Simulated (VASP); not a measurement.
# Ba: energy against strain

Ba (bcc, Im-3m, 63.493 Å³/atom and stress up to 0.02 GPa in the relaxed cell, cube axes along x, y and z) under a strain ε along a cube axis (axis z), the other axes held. PBE in VASP (plane waves, PAW), 480 eV, 12×12×12 Γ-centred mesh, Methfessel-Paxton smearing 0.10 eV.

Here s stands for strain and y for E less E0.

```
strain (%)  E less E0 (meV/atom)
----------  --------------------
-1.50                       0.77
-1.00                       0.39
-0.50                       0.14
0.00                        0.00
0.50                       -0.02
1.00                        0.07
1.50                        0.28
3.00                           ?
```

**Question.** Fit y against s with a parabola, and predict the withheld value at s = 3.00.

**Answer.** Least squares gives y = 0.000 - 0.1621·s + 0.2329·s². Residuals (row less fit): 0.003, -0.005, 0.001, 0.000, 0.003, -0.001, -0.001; standard error 0.003 (degrees of freedom: 4). Twice the quadratic coefficient over the volume, 2 × 0.2329 meV × 10⁴ × 0.1602 / 63.493 Å³, is the elastic constant C11 = about 12 GPa. At the withheld row, y = 0.000 - 0.1621 × 3.0 + 0.2329 × 3.0² = 1.610 meV/atom. The calculation gives 1.52 meV/atom, 0.090 meV/atom below the prediction (5.8 % of the range of y in the table). The row lies outside the fitted rows, so this is an extrapolation. The scatter of the fitted rows lies at the last printed digit.

A polynomial of degree 3 through the 12 other runs of the series gives 1.52 there, so most of the miss is curvature that the fit leaves out. In a metal these values are sensitive to mesh and smearing; energies are taken to zero smearing, stresses follow the free energy. Rows are the converged runs of the series near zero and its far end, less any whose ions stayed unrelaxed beside relaxed ones; series whose fitted rows scatter by over a few per cent of the range, as at a crossing or softening among them, aren't shown in this form. Most that stay on the fit to the last digits aren't either.
